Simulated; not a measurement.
**A computed series for P: element substitutions**

The reference is P in the black-P type structure (space group Cmce, No. 64; layered, stacked along the Cartesian y axis).

```
CELL_PARAMETERS angstrom
      1.65109    -5.34545     0.00000
      1.65109     5.34545     0.00000
      0.00000     0.00000     4.46660
ATOMIC_POSITIONS crystal
  P  0.40091 0.59909 0.58506
  P  0.59909 0.40091 0.41494
  P  0.90091 0.09909 0.91494
  P  0.09909 0.90091 0.08506
```

Each row replaces one element on all its sites; cell and atoms are relaxed.

Computed with r2SCAN+rVV10 (PAW; 500 eV plane waves; without spin-orbit coupling), earlier PAW set.

Candidates:
(a) P → As
(b) P → Pt
(c) P → Sb

For the base:

```
Item                Value
---------------  --------
Volume per atom  19.71 Å³
```

### Question
Order them by volume per atom, lowest first.

### Answer
(b) P → Pt (15.75 Å³), (a) P → As (23.51 Å³), (c) P → Sb (31.94 Å³)

Whether these cells are dynamically stable was not tested. As relaxed here, Pt and Sb are hypothetical phases, not in the database extracts checked. The final runs are not spin-polarised. Pt (to Fmmm) changed shape or symmetry markedly on relaxing and may have left the parent's structure type. This is not the structure that As has at room temperature and ambient pressure.
